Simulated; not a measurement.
The parent structure is TiS$_{2}$ in the CdI2 type structure (space group P-3m1, No. 164; layered, stacked along the Cartesian z axis).

```yaml
crystal:
  lattice:
    - [3.40998, 0.00000, 0.00000]
    - [-1.70499, 2.95313, 0.00000]
    - [0.00000, 0.00000, 5.74070]
  atoms:
    - { symbol: Ti, position: [0.00000, 0.00000, 0.00000] }
    - { symbol: S, position: [0.33333, 0.66667, 0.24491] }
    - { symbol: S, position: [0.66667, 0.33333, 0.75509] }
```

The other end (x = 1) is SnS$_{2}$ in the CdI2 type structure (space group P-3m1, No. 164; layered, stacked along the Cartesian z axis): 23.08 Å³/atom, gap 1.76 eV.

Method: r2SCAN+rVV10, no SOC.

Before the change:

| Property | Value |
|---|---|
| Band gap | 0.13 eV |

Modification: a fraction x = 0.667 of the Ti sites is given to Sn, ordered in a cell of 9 atoms (starting symmetry P-3m1) and fully relaxed.

Tabulated Pauling electronegativity and covalent radius: Ti 1.54, 1.60 Å; Sn 1.96, 1.39 Å.

Starting cell:

```yaml
crystal:
  lattice:
    - [-1.77684, -3.07758, 0.00000]
    - [-1.77684, 3.07758, 0.00000]
    - [0.00000, 0.00000, -17.94792]
  atoms:
    - { symbol: Ti, position: [0.00000, 0.00000, 0.00000] }
    - { symbol: Sn, position: [0.00000, 0.00000, 0.66667] }
    - { symbol: Sn, position: [0.00000, 0.00000, 0.33333] }
    - { symbol: S, position: [0.66667, 0.33333, 0.91836] }
    - { symbol: S, position: [0.66667, 0.33333, 0.58503] }
    - { symbol: S, position: [0.66667, 0.33333, 0.25170] }
    - { symbol: S, position: [0.33333, 0.66667, 0.74830] }
    - { symbol: S, position: [0.33333, 0.66667, 0.41497] }
    - { symbol: S, position: [0.33333, 0.66667, 0.08164] }
```

**Question.** Estimate the effect on the band gap.

**Answer.** The band gap increases by 0.64 eV, from 0.13 eV to 0.77 eV.

**Question.** What happens to the gap character?

**Answer.** The gap character (in this cell's own zone, which can be folded) is indirect, k = (0.091, 0.091, 0) in the run's primitive reciprocal basis → M.

Each cell is one ordered arrangement of few atoms, which overstates ordering effects compared with a random alloy. Stability against distortions was not tested. The final runs are not spin-polarised. The zero or small gap of TiS2 can change with the level of theory.
